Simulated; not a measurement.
Si: strain along the normal

Si (diamond, Fd-3m, 20.462 Å³/atom at rest) under an equal strain ε in the (001) plane with the normal axis free, as in a coherent film. PBE in a plane-wave DFT program (PAW, default set), 420 eV, 10×10×10 Γ-centred mesh, Fermi-Dirac smearing 0.05 eV; ions are relaxed within the symmetry of each cell.

Here s stands for strain and y for normal strain.

| strain (%) | normal strain (%) |
|---|---|
| -3.00 | ? |
| -1.50 | 1.11 |
| -1.00 | 0.74 |
| -0.50 | 0.37 |
| 0.00 | 0.00 |
| 0.50 | -0.37 |
| 1.00 | -0.75 |
| 1.50 | -1.12 |

**Question.** Fit y against s with a straight line, and predict the withheld value at s = -3.00.

**Answer.** Means: s 0, y -0.003. About the means, the sum of products is -5.2050 and the sum of squares of s is 7.0000; the slope is their ratio. Least squares gives y = -0.003 - 0.7436·s. Residuals (row less fit): -0.002, -0.001, 0.001, 0.003, 0.005, -0.003, -0.002; standard error 0.003 (degrees of freedom: 5). The slope, -0.74 ± 0.00, is the elastic response of the normal axis, −2C12/C11 for this plane. At the withheld row, y = -0.003 - 0.7436 × (-3.0) = 2.228%. The calculation gives 2.22%, 0.008% below the prediction (0.2 % of the range of y, withheld value included). The row lies outside the fitted rows, so this is an extrapolation. The residuals are no larger than the table's rounding, but their signs (negative at both ends, positive in the middle) hint at a slight curvature, which a straight line leaves out.

Rows are the converged runs of the series near zero and its far end; series whose fitted rows scatter by over a few per cent of the range, as at a crossing or softening among them, aren't shown in this form. Most that stay on the fit to the last digits aren't either.
